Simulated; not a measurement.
Here is the system:

```
CELL_PARAMETERS angstrom
      4.15730     0.00000     0.00000
     -2.07865     3.60032     0.00000
      0.00000     0.00000     6.74983
ATOMIC_POSITIONS crystal
  In 0.33333 0.66667 0.99926
  In 0.66667 0.33333 0.49926
  P  0.33333 0.66667 0.37574
  P  0.66667 0.33333 0.87574
```

These are r2SCAN with spin-orbit coupling, rigid bands (plane waves, PAW) values and carry that method's errors. Condition of this run: uniaxial stress along c of 1 GPa (compression positive) (the target of the relaxation). Geometry: cell and atoms relaxed with PBEsol, then loaded as said.

Q: What conductivity effective mass do dilute holes have at 300 K?

A: 0.76 (x), 0.76 (y), 0.88 (z) mₑ.

Q: What conductivity effective mass do dilute electrons have at 300 K?

A: 0.103 (x), 0.103 (y), 0.088 (z) mₑ.

Q: And the band gap?

A: 1.23 eV at this level; semilocal functionals usually fall short of the measured gap.

Rigid bands, one relaxation time for all states, no polarons. Geometry: cell and atoms relaxed with PBEsol.
